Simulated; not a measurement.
The parent structure is TiO$_{2}$ (space group P2_1/c, No. 14; a = 4.7803 Å, b = 4.8614 Å, c = 5.0022 Å, α = 90.00°, β = 100.06°, γ = 90.00°).

Computed with PBEsol, PAW, 420 eV (scalar-relativistic without spin-orbit coupling).

One change was made to it. Results:

```
quantity                             base       after
-----------------------------  ----------  ----------
density                        4.63 g/cm³  4.70 g/cm³
shortest interatomic distance     1.866 Å     1.865 Å
```

**Question.** Which of these changes matches the shifts?
(A) pressure 7.5 GPa
(B) pressure 10 GPa
(C) pressure 3 GPa

**Answer.** C, pressure 3 GPa. For comparison, the density in the other runs: pressure 7.5 GPa gives 4.81 g/cm³; pressure 10 GPa gives 4.87 g/cm³.

Load acts through the strain it causes; cell and atoms are relaxed under it. No phonon test of stability was made. Competing high-pressure phases were not computed. All final runs are without spin polarisation. This is not the structure that TiO2 has at room temperature and ambient pressure.
